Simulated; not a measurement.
Unnamed-code run on MnRh (P4mm, 2 atoms in the cell): self-consistent single point

Method of the run: PBEsol, default PAW files made with PBE (plane waves; the unnamed code).

Input:

Unnamed-code input:
```yaml
crystal:
  lattice:
    - [3.036572, 0.000000, 0.000000]
    - [0.000000, 3.036572, 0.000000]
    - [0.000000, 0.000000, 3.036572]
  atoms:
    - { symbol: Mn, position: [0.000000, 0.000000, 0.016466], spin: 4.0 }
    - { symbol: Rh, position: [0.500000, 0.500000, 0.500000], spin: 1.0 }
basis:
  ecutwfc: 420.0
kpoints:
  mp_grid:
    grid: [11, 11, 11]
hamiltonian:
  xc: pbesol
  pseudopotentials:
    kind: paw
magnetization:
  spin_polarized: true
scf:
  occupations:
    method: gaussian
    width: 0.1
output:
  forces: true
  eigenvalues: true
  stress: true
```

Output, abridged:

```
WARN dft: RAYON_NUM_THREADS=1 ignored (pool sized by the plan → 1); use --threads N
Pseudopotentials: kind: paw
Pseudopotential: Mn, paw, valence charge 15
Pseudopotential: Rh, paw, valence charge 17
Crystal: 2 atoms, lattice volume = 28.000 Å³
Basis set: ecut = 420 eV, 515 PW (Γ), exchange–correlation on 48×48×48 points (8 copies of the dense FFT grid, shifted against one another)
Bands: 23, of which v1, the nominal top of the filled ones, is band 16 counted from 1 (15 counted from 0)
Symmetry: 8 space group operations
Space group: P4mm (ITA 99), of the structure as read, at distance tolerance 3.0e-5 Å
Magnetic group: BNS 99.163 (UNI 823), of the structure as read, at distance tolerance 3.0e-5 Å
k-points: 126 of 1331 (time reversal used)
PAW frozen core: Mn, regenerated for the run's functional, and the local potential with it
PAW frozen core: Rh, regenerated for the run's functional, and the local potential with it
Initial density: superposition of atomic densities (chi_scale 0.1, normalization cell)
Starting moments: Σ|m| = 5 μB on 2 of 2 sites
Initial wavefunctions: pseudopotential atomic-orbital guess
Eigensolver: davidson
Functional: x = pbesol(κ = 0.804, μ = 0.12345679012345678), c = pbesol(β = 0.046)
SCF iter   1: F=—  HF=-10208.518654 eV  |F-HF|=—  |Δ(HF+E_count)|=         —  Δρ=7.30e-2 (↑7.30e-2 ↓4.78e-2)  dr2=3.05e0  dr2_m=3.17e-1  M=3.972 μB ∫|m|=3.987 μB  β_m=0.30  ethr=3.10e-3  ⟨swp⟩=4.6  Hψ=21480  notcnv=0
Mixer restart at iter 1: flushing history
all-band conjugate gradients solve this SCF's bands
preconditioner: auto → none
SCF iter   2: F=—  HF=-10207.686592 eV  |F-HF|=—  |Δ(HF+E_count)|=   8.32e-1  Δρ=4.15e-2 (↑4.15e-2 ↓3.05e-2)  dr2=1.15e0  dr2_m=1.14e-1  M=4.006 μB ∫|m|=4.030 μB  β_m=0.49  ethr=3.10e-3  ⟨swp⟩=2.1  Hψ=9483  notcnv=0  defer=373
SCF iter   3: F=—  HF=-10207.615451 eV  |F-HF|=—  |Δ(HF+E_count)|=   7.11e-2  Δρ=2.05e-2 (↑2.05e-2 ↓1.63e-2)  dr2=3.62e-1  dr2_m=8.07e-3  M=4.052 μB ∫|m|=4.087 μB  β_m=0.39  ethr=3.10e-3  ⟨swp⟩=2.3  Hψ=9511  notcnv=0  defer=373
SCF iter   4: F=—  HF=-10207.545144 eV  |F-HF|=—  |Δ(HF+E_count)|=   7.03e-2  Δρ=8.60e-3 (↑8.60e-3 ↓6.43e-3)  dr2=1.57e-2  dr2_m=6.98e-3  M=4.053 μB ∫|m|=4.094 μB  β_m=0.51  ethr=1.13e-3  ⟨swp⟩=2.3  Hψ=9516  notcnv=0  defer=367
SCF iter   5: F=—  HF=-10207.591623 eV  |F-HF|=—  |Δ(HF+E_count)|=   4.65e-2  Δρ=3.27e-3 (↑3.27e-3 ↓1.89e-3)  dr2=3.52e-3  dr2_m=7.99e-4  M=4.053 μB ∫|m|=4.102 μB  β_m=0.76  ethr=4.91e-5  ⟨swp⟩=2.0  Hψ=11130  notcnv=0  defer=367
SCF iter   6: F=—  HF=-10207.600755 eV  |F-HF|=—  |Δ(HF+E_count)|=   9.13e-3  Δρ=1.48e-3 (↑1.48e-3 ↓8.28e-4)  dr2=1.08e-3  dr2_m=7.34e-5  M=4.053 μB ∫|m|=4.107 μB  β_m=0.78  ethr=1.10e-5  ⟨swp⟩=2.1  Hψ=8308  notcnv=0  defer=367
SCF iter   7: F=—  HF=-10207.601201 eV  |F-HF|=—  |Δ(HF+E_count)|=   4.46e-4  Δρ=3.51e-4 (↑1.95e-4 ↓3.51e-4)  dr2=3.24e-5  dr2_m=1.44e-5  M=4.053 μB ∫|m|=4.108 μB  β_m=0.81  ethr=3.38e-6  ⟨swp⟩=2.1  Hψ=7860  notcnv=0  defer=367
SCF iter   8: F=—  HF=-10207.601220 eV  |F-HF|=—  |Δ(HF+E_count)|=   1.86e-5  Δρ=1.93e-4 (↑1.93e-4 ↓8.49e-5)  dr2=1.03e-5  dr2_m=3.06e-6  M=4.053 μB ∫|m|=4.108 μB  β_m=0.83  ethr=1.01e-7  ⟨swp⟩=2.3  Hψ=8775  notcnv=0  defer=367
SCF iter   9: F=—  HF=-10207.601217 eV  |F-HF|=—  |Δ(HF+E_count)|=   2.73e-6  Δρ=6.30e-5 (↑6.30e-5 ↓2.86e-5)  dr2=2.96e-6  dr2_m=1.12e-7  M=4.053 μB ∫|m|=4.108 μB  β_m=0.75  ethr=3.21e-8  ⟨swp⟩=2.4  Hψ=8033  notcnv=0  defer=367
SCF iter  10: F=—  HF=-10207.601217 eV  |F-HF|=—  |Δ(HF+E_count)|=   3.41e-7  Δρ=1.61e-5 (↑1.61e-5 ↓6.64e-6)  dr2=1.75e-7  dr2_m=7.85e-9  M=4.053 μB ∫|m|=4.108 μB  β_m=0.85  ethr=9.25e-9  ⟨swp⟩=1.8  Hψ=6791  notcnv=0  defer=367
SCF iter  11: F=—  HF=-10207.601216 eV  |F-HF|=—  |Δ(HF+E_count)|=   1.81e-8  Δρ=2.82e-6 (↑2.82e-6 ↓1.61e-6)  dr2=6.30e-9  dr2_m=1.89e-10  M=4.053 μB ∫|m|=4.108 μB  β_m=0.85  ethr=5.46e-10  ⟨swp⟩=2.1  Hψ=7189  notcnv=0  defer=367
SCF iter  12: F=-10207.601216 eV  HF=-10207.601216 eV  |F-HF|=1.01e-9  |Δ(HF+E_count)|=  1.27e-11  Δρ=1.02e-6 (↑6.97e-7 ↓1.02e-6)  dr2=1.10e-9  dr2_m=1.19e-11  M=4.053 μB ∫|m|=4.108 μB  ethr=1.97e-11  ⟨swp⟩=5.5  Hψ=20137  notcnv=0
SCF 1 converged in 12 iterations: F = -10207.601216 eV  dr2 = 1.10e-9
SCF converged after 12 iterations
Magnetization: 4.0527 μB (18.0264 up, 13.9736 down)
Absolute magnetization: 4.1071 μB (∫|ρ↑−ρ↓|, with the PAW one-centre terms)
Spin contamination: 0.1182 ħ² per cell (⟨S²⟩ above its minimum at these occupations)
Per-site moments (μB) at R_I (Å): [(3.4281881012032205, 1.072995517137107), (0.5102812880537126, 1.072995517137107)]
Free energy (F): -10207.601216 eV
Harris-Foulkes:  -10207.601216 eV  (|F-HF|=1.01e-9)
Internal energy: -10207.593448 eV  (E = F + TS)
E sigma→0 (E₀):  -10207.597332 eV
Entropy (-TS):   -0.007768 eV (-3.884 meV/atom)
Fermi energy:    18.349933 eV
--- Per-component energies (eV) ---
  E_band       = -331.553924
  E_kinetic    = 874.037571
  E_local      = -3444.958037  (includes V_loc(G=0)·N_el)
  E_nonlocal   = 603.823259
  E_hartree    = 1314.308996
  E_xc         = -332.222479
  E_vxc        = -421.362116  (∫ρ·V_xc dr)
  E_paw        = -4796.141150  (= ΣΔE_a)
  E_vpaw       = -571.713495  (= ΣTr[D̂ρ^β])
  E_aug_tail   = 0.000809  (compensation charges beyond the density's cutoff)
  E_ewald      = -4426.888268
  E_core_change = 0.445850  (= ΣΔE_core)
  E_smearing   = -0.007768  (= −TS)
  E_closure    = -0.000000  (closes the sum)
  Σ components = -10207.601216   (vs F -10207.601216, Δ=0.00e0)
--- Forces (eV/Å), atoms counted from 1 ---
  atom   1  Mn    -0.00000000     0.00000000    -0.28142621
  atom   2  Rh     0.00000000     0.00000000     0.28143148
  max |Σ_I F_I| component: 5.27e-6 eV/Å
--- Stress (GPa, compression-positive) ---
       -8.913220       0.000000      -0.000000
        0.000000      -8.913220       0.000000
        0.000000       0.000000      -9.048025
  P = ⅓ Tr σ = -8.9582 GPa (-89.582 kbar)
  The stress holds the Pulay correction. Without it, at fixed plane waves, as pw.x and ABINIT print it: P = -9.0273 GPa
--- Band table (eV; the first three rows and the last of 252) ---
  k-point 0 ↑: bands = ["-62.2599", "-60.0691", "-31.0993", "-31.0990", "-31.0990", "-27.9332", "-27.9332", "-27.9321", "10.3997", "13.0590", "13.0700", "15.6936", "15.7056", "15.7056", "17.2602", "17.2772", "18.6400", "18.6400", "18.6542", [...]
  k-point 1 ↑: bands = ["-62.2594", "-60.0687", "-31.1024", "-31.0981", "-31.0981", "-27.9419", "-27.9333", "-27.9333", "10.5605", "13.1327", "13.1654", "15.7041", "15.7041", "15.7453", "17.1840", "17.2970", "18.4469", "18.4469", "18.5903", [...]
  k-point 2 ↑: bands = ["-62.2583", "-60.0676", "-31.1109", "-31.0956", "-31.0956", "-27.9680", "-27.9337", "-27.9337", "11.0262", "13.3498", "13.4246", "15.7095", "15.7095", "15.8970", "16.9142", "17.4021", "17.9685", "17.9685", "18.4061", [...]
  k-point 125 ↓: bands = ["-59.6229", "-58.4823", "-27.6316", "-27.6134", "-27.6041", "-27.4349", "-27.4287", "-27.4090", "14.6024", "14.6756", "14.6777", "17.4127", "17.4143", "17.4541", "18.8383", "18.8386", "20.9495", "20.9497", "26.0969", [...]
```

The run converged in 12 iterations.

The starting cell comes from a database of computed structures (which also holds hypothetical and non-ambient phases and stackings), without a prior relaxation at this level. Its lattice was rescaled by up to half a per cent. One atom was moved a little off its site on purpose. The magnetic order is the one reached from the typed start; others were not searched systematically. With a pressure of about -9 GPa the cell is away from its equilibrium volume at this level. The unnamed code's pressure includes its estimate of the finite-basis (Pulay) stress.
